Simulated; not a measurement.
Unnamed-code run on BaP3 (P1, 8 atoms in the cell): self-consistent single point

Method of the run: PBEsol, PAW files made with PBE (plane waves; the unnamed code).

Input:

Unnamed-code input:
```yaml
# BaP3
crystal:
  lattice:
    - [5.90002500, -3.86693000, 0.00000000]
    - [5.90002500, 3.86693000, 0.00000000]
    - [-1.83110000, 0.00000000, 4.42365900]
  atoms:
    - { symbol: Ba, position: [0.82758700, 0.82320200, 0.68538600] }
    - { symbol: Ba, position: [0.16873900, 0.18002400, 0.30647400] }
    - { symbol: P, position: [0.58625400, 0.58390800, 0.95895500] }
    - { symbol: P, position: [0.40071700, 0.40947000, 0.03202400] }
    - { symbol: P, position: [0.19217800, 0.65354600, 0.31000400] }
    - { symbol: P, position: [0.82262400, 0.35662900, 0.72807200] }
    - { symbol: P, position: [0.34909500, 0.81534700, 0.69717300] }
    - { symbol: P, position: [0.65280600, 0.17787400, 0.28191200] }
basis:
  ecutwfc: 30.9 Ry
kpoints:
  mp_grid:
    grid: [3, 3, 4]
hamiltonian:
  xc: pbesol
  pseudopotentials:
    paw: { folder: ./paw }
    kind: paw
scf:
  occupations:
    method: fixed
output:
  forces: true
  eigenvalues: true
  stress: true
```

Output (repeated stretches shortened):

```
Pseudopotentials: kind: paw
Pseudopotential: Ba, paw, valence charge 10
Pseudopotential: P, paw, valence charge 5
Crystal: 8 atoms, lattice volume = 201.851 Å³
Basis set: ecut = 420.4159175005146 eV, 3931 PW (Γ), exchange–correlation on 96×96×72 points (8 copies of the dense FFT grid, shifted against one another)
Bands: 33, of which v1, the nominal top of the filled ones, is band 25 counted from 1 (24 counted from 0)
Symmetry: 1 space group operations
Space group: P1 (ITA 1), of the structure as read, at distance tolerance 5.9e-5 Å
k-points: 19 of 36 (time reversal used)
PAW frozen core: Ba, regenerated for the run's functional, and the local potential with it
PAW frozen core: P, regenerated for the run's functional, and the local potential with it
Initial density: superposition of atomic densities (chi_scale 0.1, normalization cell, long waves kept (reshape's long-wave potential 0.03 eV rms))
Initial wavefunctions: pseudopotential atomic-orbital guess
Eigensolver: davidson
Functional: x = pbesol(κ = 0.804, μ = 0.12345679012345678), c = pbesol(β = 0.046)
SCF iter   1: F=—  HF=-16173.998172 eV  |F-HF|=—  |Δ(HF+E_count)|=         —  Δρ=3.94e-2  dr2=1.19e1  ethr=3.10e-3  ⟨swp⟩=6.7  Hψ=2897  notcnv=0  defer=101
all-band conjugate gradients solve this SCF's bands
preconditioner: auto → Resta (q_TF=auto, 2.162 Å⁻¹)
SCF iter   2: F=—  HF=-16171.435760 eV  |F-HF|=—  |Δ(HF+E_count)|=    2.56e0  Δρ=1.77e-2  dr2=9.68e-1  ethr=3.10e-3  ⟨swp⟩=5.6  Hψ=1784  notcnv=0  defer=100
SCF iter   3: F=—  HF=-16171.174238 eV  |F-HF|=—  |Δ(HF+E_count)|=   2.62e-1  Δρ=7.08e-3  dr2=1.24e-1  ethr=1.94e-3  ⟨swp⟩=3.1  Hψ=804  notcnv=0  defer=113
SCF iter   4: F=—  HF=-16171.152963 eV  |F-HF|=—  |Δ(HF+E_count)|=   2.13e-2  Δρ=1.22e-3  dr2=4.40e-3  ethr=2.48e-4  ⟨swp⟩=3.4  Hψ=1273  notcnv=0  defer=114
SCF iter   5: F=—  HF=-16171.153466 eV  |F-HF|=—  |Δ(HF+E_count)|=   5.03e-4  Δρ=2.89e-4  dr2=3.44e-4  ethr=8.80e-6  ⟨swp⟩=3.7  Hψ=1300  notcnv=0  defer=114
SCF iter   6: F=—  HF=-16171.153498 eV  |F-HF|=—  |Δ(HF+E_count)|=   3.15e-5  Δρ=8.16e-5  dr2=2.63e-5  ethr=6.87e-7  ⟨swp⟩=2.0  Hψ=843  notcnv=0  defer=114
SCF iter   7: F=—  HF=-16171.153589 eV  |F-HF|=—  |Δ(HF+E_count)|=   9.14e-5  Δρ=2.50e-5  dr2=2.41e-6  ethr=5.26e-8  ⟨swp⟩=3.3  Hψ=1282  notcnv=0  defer=113
SCF iter   8: F=—  HF=-16171.153589 eV  |F-HF|=—  |Δ(HF+E_count)|=   9.97e-8  Δρ=6.27e-6  dr2=1.36e-7  ethr=4.83e-9  ⟨swp⟩=2.1  Hψ=818  notcnv=0  defer=113
SCF iter   9: F=-16171.153589 eV  HF=-16171.153589 eV  |F-HF|=7.44e-10  |Δ(HF+E_count)|=   2.56e-8  Δρ=1.93e-6  dr2=1.07e-8  ethr=2.00e-10  ⟨swp⟩=19.6  Hψ=5126  notcnv=0
SCF 1 converged in 9 iterations: F = -16171.153589 eV  dr2 = 1.07e-8
SCF converged after 9 iterations
Free energy (F): -16171.153589 eV
Harris-Foulkes:  -16171.153589 eV  (|F-HF|=7.44e-10)
Internal energy: -16171.153589 eV  (E = F + TS)
E sigma→0 (E₀):  -16171.153589 eV
Fermi energy:    7.231281 eV
--- Per-component energies (eV) ---
  E_band       = -74.557721
  E_kinetic    = 730.700128
  E_local      = -982.195066  (includes V_loc(G=0)·N_el)
  E_nonlocal   = 383.523636
  E_hartree    = 274.112198
  E_xc         = -826.283033
  E_vxc        = -623.061967  (∫ρ·V_xc dr)
  E_paw        = -13479.631472  (= ΣΔE_a)
  E_vpaw       = -131.748700  (= ΣTr[D̂ρ^β])
  E_aug_tail   = -0.000007  (compensation charges beyond the density's cutoff)
  E_ewald      = -2271.959426
  E_core_change = 0.579452  (= ΣΔE_core)
  E_smearing   = -0.000000  (= −TS)
  E_closure    = -0.000000  (closes the sum)
  Σ components = -16171.153589   (vs F -16171.153589, Δ=0.00e0)
--- Forces (eV/Å), atoms counted from 1 ---
  atom   1  Ba    -0.01680456     0.03366570    -0.04737012
  atom   2  Ba    -0.01974040    -0.15670524     0.15029160
  atom   3  P      0.01544945     0.47063479     0.90122484
  atom   4  P      0.24909089    -0.55230319    -0.34752136
  atom   5  P     -0.95981607     0.48072872    -1.26341355
  atom   6  P     -0.43999737    -0.38718929    -1.13570692
  atom   7  P      0.79382839     0.00075154     1.25057558
  atom   8  P      0.37799048     0.11040796     0.49192453
  max |Σ_I F_I| component: 9.01e-6 eV/Å
--- Stress (GPa, compression-positive) ---
       -2.203536      -0.117966       0.859531
       -0.117966      -1.204011       0.786697
        0.859531       0.786697      -0.338686
  P = ⅓ Tr σ = -1.2487 GPa (-12.487 kbar)
  The stress holds the Pulay correction. Without it, at fixed plane waves, as pw.x and ABINIT print it: P = -1.2612 GPa
--- Band table (eV; the first three rows and the last of 19) ---
  k-point 0: bands = ["-20.1864", "-20.1287", "-6.5748", "-5.6525", "-5.6128", "-5.5282", "-5.4830", "-5.3629", "-5.2495", "-4.2028", "-3.7513", "-2.2211", "-1.2610", "1.6549", "2.1683", "2.4171", "3.0145", "3.9693", "4.7896", "5.5687", "5.6721", [...]
  k-point 1: bands = ["-20.1774", "-20.1305", "-6.4077", "-5.6509", "-5.6064", "-5.5285", "-5.5102", "-5.3612", "-5.1759", "-4.5344", "-4.0982", "-1.7245", "-1.4159", "0.8776", "2.4260", "3.0248", "3.3080", "4.1793", "4.4595", "5.0667", "5.2912", [...]
  k-point 2: bands = ["-20.1668", "-20.1339", "-6.0752", "-5.7982", "-5.5794", "-5.5504", "-5.4851", "-5.2828", "-5.1547", "-5.0910", "-4.1916", "-1.6228", "-0.9350", "0.0658", "2.5938", "3.0276", "3.4504", "3.7052", "4.7380", "5.2083", "5.5252", [...]
  k-point 18: bands = ["-20.1735", "-20.1342", "-6.5483", "-5.8092", "-5.6675", "-5.4803", "-5.3533", "-5.2761", "-5.1692", "-4.4880", "-3.9303", "-1.6834", "-1.3998", "0.9418", "2.2267", "2.8158", "3.3076", "3.8280", "4.7045", "4.9290", "5.3066", [...]
```

The run converged in 9 iterations.

The starting cell comes from a database of computed structures (which also holds hypothetical and non-ambient phases and stackings), without a prior relaxation at this level. Its atoms were displaced at random from the sites of space group no. 12. Forces in this geometry exceed 1 eV/Å. The unnamed code's pressure includes its estimate of the finite-basis (Pulay) stress.
